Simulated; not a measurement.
BN under load (space group I-4m2), PBE, rigid bands. Condition of this run: uniaxial stress along [001] of -27 GPa (compression positive) (the target of the relaxation). Band gap 4.07 eV, N_c = 1.46e19 cm⁻³ and N_v = 4.63e19 cm⁻³ at 300 K, conductivity masses along z (a = (0.00, 1.79, 1.87) Å; b = (1.79, 0.00, 1.87) Å; c = (1.79, 1.79, 0.00) Å) of 0.314 mₑ (electrons) and 0.575 mₑ (holes). Take k_BT = 0.02585 eV.

Find the intrinsic carrier density and the intrinsic Fermi level.

n_i = √(N_c N_v) exp(−E_g/2k_BT) = 2.60e19 × exp(−78.72) = 1.7e-15 cm⁻³. The level lies (k_BT/2) ln(N_v/N_c) = 15 meV from mid-gap (positive towards the conduction band). Each 0.1 eV added to the gap lowers n_i by a factor of 6.9.

A film of it is 5 nm thick, with its normal along the direction named. Estimate the confinement energies in an infinite well.

ħ²π²/(2m t²) = 0.376 eV·nm²/(m/mₑ × t²) gives 47.9 meV for electrons and 26.2 meV for holes, so the gap would widen to about 4.14 eV. Finite barriers and nonparabolic bands lower this, and with several valleys or bands the heaviest mass along the normal sets the lowest level, not this average.

What thermal injection velocity √(2k_BT/πm) limits a ballistic channel along the direction named?

9.60e6 cm/s for electrons and 7.10e6 cm/s for holes, a ratio of √(m_h/m_e) = 1.35, for dilute carriers.

Rigid bands with the computed gap; masses take one relaxation time for all states. Spin-orbit coupling is left out. Geometry: cell and atoms relaxed with PBEsol.
